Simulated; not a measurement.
hcp Ti (1 0 0) on Si0.5Ge0.5, ordered in pairs of (001) planes (0 0 1), C on 2 of 5 substrate sites at each interface (film strained to the substrate, started from cuts of the bulks and a machine-learned relaxation; slabs Ge26C4Si30 and Ti48, which can lie off the formulas)

A periodic stack without vacuum, hcp Ti (1 0 0) on Si0.5Ge0.5, ordered in pairs of (001) planes (0 0 1), C on 2 of 5 substrate sites at each interface (film strained to the substrate, started from cuts of the bulks and a machine-learned relaxation; slabs Ge26C4Si30 and Ti48, which can lie off the formulas): substrate slab Ge26C4Si30, film Ti48, surface cells [[0, -1], [5, 2]] and [[2, 0], [1, 3]], film strained by -4.7 and +0.3 %, outermost planes Ge/Ge and Ti/Ti as cut, which need not be the usual terminations and can put a slab off its formula.

The start was prepared with a machine-learned potential, and the result is one local minimum, with the in-plane cell held and forces under 0.04 eV/Å; the film can end far from its bulk form.

The numbers are results of PBE (plane waves to 420 eV, PAW), not measurements. Spin–orbit coupling is left out; the runs are not spin-polarised; PBE gaps are too small against experiment. Its k-point mesh 5×2×1, Fermi–Dirac width 0.05 eV.

| Property | Result |
|---|---|
| interface area | 78.4 Å² |
| period | 25.89 Å |
| heights between the outermost atoms of the two slabs at the two interfaces (negative: the slabs interpenetrate) | -1.16 and -1.74 Å |
| Ge–Ti contacts across the interfaces within 1.22 times the sum of covalent radii | 45, mean 2.83 Å |
| Si–Ti contacts across the interfaces within 1.22 times the sum of covalent radii | 38, mean 2.76 Å |
| C–Ti contacts across the interfaces within 1.22 times the sum of covalent radii | 14, mean 2.18 Å |

```xyz
108
Lattice="5.5993 0.0023 0.1413 2.8192 14.0034 -0.1885 2.0612 1.2630 25.9316" Properties=species:S:1:pos:R:3 pbc="T T T"
Ge     8.4728    13.4272     4.2564
Ge     2.8755     2.4944     4.4750
Ge     5.6391     5.1968     4.2872
Ge     2.8355     8.1013     3.8917
Ge     5.7008    10.7625     3.8924
C      4.5327     0.4642     1.2741
Ge     2.1857     2.9204     0.1129
C      3.9046     6.0390     0.3542
Ge     7.7506     9.7348    -0.7337
Ge     4.9010    12.1692     0.4647
Ge     8.3200    13.7493     9.7353
Ge     2.7237     2.5730     9.7747
Ge     5.4950     5.3104    10.0067
Ge     2.7749     8.0927     9.7684
Ge     5.5823    10.8365     9.5919
Ge     4.2566     0.9657     5.8200
Ge     1.4205     3.9372     5.7733
Ge     4.1532     6.7100     5.5550
Ge     6.9701     9.4065     5.5651
Ge     4.3909    12.1627     5.5384
C      8.2878    13.3641    14.6026
Ge     2.7420     1.5474    15.4942
C      6.4407     4.8022    16.2877
Ge     3.1910     8.6468    16.0811
Ge     5.5926    11.2495    15.2203
Ge     4.0963     1.2752    11.3332
Ge     1.3411     3.8755    11.3327
Ge     4.0394     6.7582    11.4879
Ge     6.8498     9.4860    11.2347
Ge     4.1497    12.2842    10.9426
Si     5.5950    14.1026     1.6186
Si     5.4243     1.9978     1.9016
Si     2.8381     5.0613     1.6013
Si     5.7115     6.8106     0.3535
Si     2.1388    12.5948     0.4184
Si     1.3651     1.1307     3.2755
Si     4.2501     3.7516     2.9414
Si     6.8497     6.5780     2.7090
Si     3.8871     9.9005     2.3906
Si     7.7513    11.6101     2.7407
Si     5.6139    13.6414     6.9968
Si     5.5906     2.4734     7.2001
Si     2.7978     5.3711     7.0994
Si     5.6000     8.0190     7.0237
Si     2.8365    10.8062     6.8337
Si     1.3674     1.0925     8.4221
Si     4.1785     3.9561     8.4511
Si     6.9280     6.6984     8.5506
Si     4.1487     9.4233     8.2655
Si     7.0374    12.2680     8.2938
Si     5.3744    13.8428    12.2850
Si     5.4199     2.6424    12.9170
Si     2.5752     5.2826    12.8921
Si     5.6996     8.0265    12.8337
Si     2.6899    10.9500    12.3261
Si     0.9025     0.7313    13.9007
Si     4.4620     4.5482    14.1365
Si     6.5037     6.0275    14.6402
Si     4.2198     9.5729    13.7210
Si     6.9110    12.6444    13.5747
Ti     4.4409     1.6130    18.0200
Ti     7.2010     1.6787    18.0778
Ti     7.3220     6.5334    17.1765
Ti     7.2384    10.7582    17.3769
Ti     4.6184     5.9635    16.4574
Ti     4.3922    10.9266    17.6009
Ti     5.6997     2.8407    15.7336
Ti     8.3203     4.0159    16.2546
Ti     8.3694    11.1310    15.0633
Ti     6.8909    13.4086    16.2576
Ti     6.0568     8.5698    15.5544
Ti     4.0433    13.4551    16.0558
Ti     3.0077     1.5788    20.5028
Ti     5.8222     1.7150    20.4579
Ti     5.9674     6.4015    19.9424
Ti     5.9893    10.7752    19.9862
Ti     3.1227     6.4443    19.8052
Ti     8.7167    10.9790    20.3501
Ti     3.1608     3.9429    18.7689
Ti     6.0226     4.1214    18.3197
Ti     7.5608     8.6759    18.9619
Ti     5.6757    13.2079    18.8011
Ti    10.4781     8.2189    18.2536
Ti     8.4561    13.2002    18.7807
Ti     7.1423     1.6949    23.0696
Ti     4.3941     1.6515    22.9167
Ti     4.5815     6.5632    22.4276
Ti     5.0556    10.7853    22.5308
Ti     7.4251     6.3665    23.1785
Ti     7.7727    11.0716    23.0942
Ti     7.2710     4.1846    21.2670
Ti     4.4323     4.0281    21.1376
Ti     4.4089     8.6525    20.8145
Ti     4.3368    13.2930    21.3835
Ti     7.1727     8.5471    21.6058
Ti     7.0911    13.1452    21.4029
Ti     5.5215     1.9405    25.3516
Ti     2.7559     1.9153    25.6938
Ti     1.4919     5.4174    25.8960
Ti     6.9537    10.8220    25.7506
Ti     4.2752     6.5080    25.0141
Ti     4.8936     9.0117    26.8563
Ti     5.8091     4.2098    23.7118
Ti     3.0084     4.0455    23.7026
Ti     8.8343     8.7487    23.9649
Ti     8.5887    13.3883    24.1213
Ti     6.0042     8.6056    24.2872
Ti     5.7545    13.2181    24.0599
```
